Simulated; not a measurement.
O on the 1x1 (10-10) surface of wurtzite ZnO (cut with top plane O + Zn), one in a 2x1 cell, started at the site 'top O'

All values below come from PBE (plane waves to 420 eV, PAW).

Slab: 33 atoms, 9.4 Å thick at the start under the adsorbate (thin: gaps and levels are the slab's own); k 3x4x1, smearing 0.01 eV, dipole-corrected; 16 atoms held, the rest relaxed; start symmetry kept, larger cells not searched; spin-polarised, no spin-orbit, no U, no dispersion correction. The starting moment vanished. At the end it is bonded to O + Zn. In PBE it is, or lies within 0.03 eV of, the lowest of the starts that converged.

* **energy of the end state, in which the adsorbate paired with a surface O atom, against ½ O2(g)**: 97 kJ/mol
* **change of the step from the bottom to the top vacuum level, against the clean slab**: 0.98 eV
* **energy released by relaxation**: 1.65 eV
* **height of the binding atom over the mean of the host atoms within 0.3 Å of the top one**: 1.071 Å
* **magnetic moment of the cell**: 0.00 μB
* **largest move of a host atom**: 0.57 Å
* **note**: the adsorbate left its starting site by 0.7 Å
* **cost**: roughly 50 core-minutes

A negative adsorption energy means that the adsorbate is more stable on the surface than in its reference.
